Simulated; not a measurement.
The starting structures come from a database of crystals and need not be the phases stable at ambient conditions.

# Evanescent states of Li2TiGeO5 (P4/nmm, not sure to be the ambient phase, 18 atoms a cell, 11.2 Å³ an atom, -6 GPa at this level) along the normal of (110)

Level of theory: r2SCAN (plane waves, PAW).

The gap is the functional's own, uncorrected, and κ follows it; spin-orbit coupling is left out. Mid-gap values are interpolated between the computed energies.

Energies count from the valence-band top; κ is the least over a 8×4 mesh across the current.

```tsv
E (eV)	κ (1/Å)	where
0.10	0.178	Γ
0.28	0.307	Γ
0.47	0.411	Γ
0.67	0.429	Γ
0.85	0.442	Γ
1.04	…	Γ
1.24	…	Γ
1.43	…	Γ
1.61	…	Γ
1.80	…	Γ
2.00	…	Γ
2.19	…	Γ
2.38	…	Γ
2.56	…	Γ
2.75	…	Γ
2.94	…	Γ
3.13	0.433	Γ
3.33	0.410	Γ
3.52	0.376	Γ
3.71	0.321	Γ
3.90	0.200	Γ
```

Task: What belongs in the gaps?

Result: 
- 1.04, κ (1/Å): 0.454
- 1.24, κ (1/Å): 0.463
- 1.43, κ (1/Å): 0.469
- 1.61, κ (1/Å): 0.474
- 1.80, κ (1/Å): 0.477
- 2.00, κ (1/Å): 0.479
- 2.19, κ (1/Å): 0.478
- 2.38, κ (1/Å): 0.475
- 2.56, κ (1/Å): 0.469
- 2.75, κ (1/Å): 0.461
- 2.94, κ (1/Å): 0.449
